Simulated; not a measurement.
Starting geometry of a relaxation of a model of amorphous Ge₁₆Sb₈Se₃₂, as a machine-learned potential (CHGNet) left it. It is a model cell: composition and starting density were chosen by hand, and all elements were melted together.

```yaml
crystal:
  lattice:
    - [11.79243, 0.00000, 0.00000]
    - [0.00000, 11.79243, 0.00000]
    - [0.00000, 0.00000, 11.79243]
  atoms:
    - { symbol: Ge, position: [0.51834, 0.67347, 0.15506] }
    - { symbol: Ge, position: [0.49685, 0.65731, 0.62944] }
    - { symbol: Ge, position: [0.42202, 0.42403, 0.01579] }
    - { symbol: Ge, position: [0.14580, 0.49397, 0.49174] }
    - { symbol: Ge, position: [0.64021, 0.80916, 0.37836] }
    - { symbol: Ge, position: [0.05112, 0.71735, 0.59512] }
    - { symbol: Ge, position: [0.97114, 0.80366, 0.04319] }
    - { symbol: Ge, position: [0.27203, 0.93575, 0.02089] }
    - { symbol: Ge, position: [0.78983, 0.23997, 0.68823] }
    - { symbol: Ge, position: [0.05640, 0.46242, 0.94506] }
    - { symbol: Ge, position: [0.84772, 0.18458, 0.99082] }
    - { symbol: Ge, position: [0.20471, 0.26764, 0.05209] }
    - { symbol: Ge, position: [0.02854, 0.14450, 0.74012] }
    - { symbol: Ge, position: [0.12915, 0.01284, 0.50289] }
    - { symbol: Ge, position: [0.96473, 0.81033, 0.77481] }
    - { symbol: Ge, position: [0.76135, 0.16279, 0.28924] }
    - { symbol: Sb, position: [0.68232, 0.45789, 0.79463] }
    - { symbol: Sb, position: [0.82400, 0.63457, 0.05560] }
    - { symbol: Sb, position: [0.63660, 0.95489, 0.09540] }
    - { symbol: Sb, position: [0.81858, 0.41421, 0.35708] }
    - { symbol: Sb, position: [0.05956, 0.07541, 0.22835] }
    - { symbol: Sb, position: [0.38848, 0.95744, 0.51946] }
    - { symbol: Sb, position: [0.46426, 0.39749, 0.40783] }
    - { symbol: Sb, position: [0.59314, 0.91111, 0.76412] }
    - { symbol: Se, position: [0.46991, 0.49347, 0.75097] }
    - { symbol: Se, position: [0.39087, 0.25497, 0.13439] }
    - { symbol: Se, position: [0.69538, 0.38215, 0.57147] }
    - { symbol: Se, position: [0.93204, 0.22369, 0.38911] }
    - { symbol: Se, position: [0.28752, 0.33010, 0.51362] }
    - { symbol: Se, position: [0.34384, 0.57437, 0.14229] }
    - { symbol: Se, position: [0.85569, 0.94028, 0.94016] }
    - { symbol: Se, position: [0.96295, 0.34646, 0.74174] }
    - { symbol: Se, position: [0.42050, 0.61585, 0.44510] }
    - { symbol: Se, position: [0.67738, 0.61561, 0.27758] }
    - { symbol: Se, position: [0.86196, 0.62872, 0.83100] }
    - { symbol: Se, position: [0.79067, 0.94924, 0.25987] }
    - { symbol: Se, position: [0.86439, 0.06137, 0.62912] }
    - { symbol: Se, position: [0.12545, 0.09510, 0.96791] }
    - { symbol: Se, position: [0.57806, 0.17892, 0.35904] }
    - { symbol: Se, position: [0.67575, 0.22133, 0.85905] }
    - { symbol: Se, position: [0.44589, 0.01184, 0.94292] }
    - { symbol: Se, position: [0.76548, 0.31052, 0.13263] }
    - { symbol: Se, position: [0.55773, 0.06867, 0.61054] }
    - { symbol: Se, position: [0.61982, 0.71896, 0.98460] }
    - { symbol: Se, position: [0.17269, 0.57726, 0.67961] }
    - { symbol: Se, position: [0.24616, 0.09285, 0.34534] }
    - { symbol: Se, position: [0.12589, 0.77005, 0.90543] }
    - { symbol: Se, position: [0.25023, 0.05603, 0.66846] }
    - { symbol: Se, position: [0.93784, 0.60644, 0.46771] }
    - { symbol: Se, position: [0.39354, 0.80209, 0.72757] }
    - { symbol: Se, position: [0.47203, 0.85925, 0.23784] }
    - { symbol: Se, position: [0.67876, 0.74855, 0.60905] }
    - { symbol: Se, position: [0.24245, 0.37089, 0.87719] }
    - { symbol: Se, position: [0.18567, 0.81300, 0.47065] }
    - { symbol: Se, position: [0.10253, 0.85637, 0.19273] }
    - { symbol: Se, position: [0.06919, 0.39027, 0.14356] }
```

The numbers are results of PBE-D3(BJ), scalar-relativistic without spin-orbit coupling, PAW (unnamed code default set, large-core Se) (plane waves to 420 eV), not measurements. Sampling: one k-point at (1/4, 1/4, 1/4); Fermi-Dirac width 0.05 eV; no spin polarisation. The cell may change its volume and shape.

Cut-offs for bonds: Ge-Ge 2.85 Å, Ge-Sb 3.11 Å, Ge-Se 2.86 Å, Sb-Sb 3.34 Å, Sb-Se 3.00 Å, Se-Se 2.76 Å.

What does the relaxation do?

The energy falls by 167 meV/atom in 91 steps, and the largest force component goes from 1.30 to 0.023 eV/Å. The calculation finished and met its thresholds. The volume changes by -7.2 %, to 1521.4 Å³ (the energy change holds a step of up to some meV/atom where a fresh plane-wave basis is taken at the new cell). Stress components of up to 0.1 GPa stay. Mean coordination at one set of cut-offs (metal atoms count anions alone where O, N, F or Cl are present): Ge 3.31 to 3.38, Sb 3.38 to 3.38, Se 2.38 to 2.41.

How do the atoms move (Å, apart from the cell's own change and a common shift)?


```
atom     dx     dy     dz
----  -----  -----  -----
Se40   0.07   1.46   1.24
Se27   0.31   1.35  -0.42
Se42  -0.52  -1.14   0.62
Se29   1.27  -0.34   0.47
Ge15  -0.86  -0.33  -0.97
Ge9   -0.48  -0.90  -0.87
Ge10   0.52   0.19  -1.22
Se49   0.64  -0.08  -1.16
Se43  -0.05   0.33   1.26
Ge4    0.71  -0.91  -0.06
Se39   0.24  -0.64   0.88
Ge13   0.29  -0.96   0.38
Se36   0.87  -0.18   0.55
Ge11   0.70   0.74  -0.23
Se37   0.28  -0.96  -0.23
Se52  -0.74   0.55  -0.42
Se48  -0.39   0.83  -0.24
Se32  -0.01  -0.72   0.55
Se30  -0.43   0.51  -0.61
Se47  -0.46   0.28  -0.69
Se28   0.08   0.26   0.82
Ge16   0.24  -0.41   0.68
Se33  -0.72  -0.34  -0.01
Sb17   0.03  -0.64  -0.45
Se56  -0.09   0.33  -0.70
Se53   0.67  -0.32   0.09
Ge14  -0.57   0.25  -0.38
Sb22  -0.24   0.19   0.63
Se26   0.13   0.49   0.47
Ge7   -0.24  -0.13  -0.63
Ge8   -0.05  -0.67   0.13
Se35  -0.30  -0.57   0.06
Se51  -0.28   0.57  -0.05
Sb23   0.61   0.01   0.10
Sb24   0.00  -0.11   0.60
Ge1   -0.33   0.50  -0.01
Se25   0.18   0.52   0.19
Sb18  -0.20  -0.51  -0.20
Se31  -0.27   0.43   0.24
Se38   0.27  -0.09   0.47
Ge3    0.36   0.29   0.28
Se34  -0.51   0.12   0.10
Se55  -0.01  -0.21  -0.45
Ge6   -0.08  -0.31  -0.38
Sb21  -0.21  -0.11  -0.43
Ge2   -0.43   0.04  -0.12
Se50  -0.40   0.20  -0.04
Se45   0.03  -0.39  -0.21
Se41   0.36   0.18   0.11
Sb19   0.29   0.26   0.08
Ge12   0.24   0.25  -0.06
Ge5    0.06   0.34  -0.02
Se46  -0.24   0.18  -0.04
Se44  -0.21   0.04   0.16
Sb20   0.03   0.21   0.15
Se54  -0.16   0.09  -0.01
```
